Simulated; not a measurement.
# Size of the site moment on metal (μB)

Cell A: Fe (bcc, Im-3m), 1 atom in the cell, k-point mesh 30×30×30 on the run's own vectors. Conventional cell: a = b = c = 2.832 Å, α = β = γ = 90.00°.

Cell B: Cr (bcc, Im-3m), 2 atoms in the cell; moments up on 1 and down on 1 atoms, k-point mesh 20×20×20 on the run's own vectors. Conventional cell: a = 2.864 Å, b = 2.864 Å, c = 2.864 Å, α = 90.00°, β = 90.00°, γ = 90.00°.

Computed with an electronic-structure code (plane waves, PAW), its PAW set soft_1, cutoff 420 eV, 500 eV for r2SCAN. The structures are at rest with PBE; other levels are single points on them. Neutral cells; Fermi-Dirac smearing of at most 0.10 eV in the solids, energies taken to zero width. The lattices are those relaxed with PBE, so at other levels the solids can be strained, which adds to the spread. Spin states are those reached from the starting moments, not proven ground states. A dispersion term ran beside these levels; it doesn't touch the electrons. Spin density integrated in a sphere around each atom; mean over the atoms, with the range where they differ.

```json
[
 {"cell": "A", "PBE": "2.21", "r2SCAN": "2.75"},
 {"cell": "B", "PBE": "0.95", "r2SCAN": "?"}
]
```

Problem. Some entries are withheld; supply them.

Solution. 
- B, r2SCAN: 2.05

The program is a code for electronic structure.
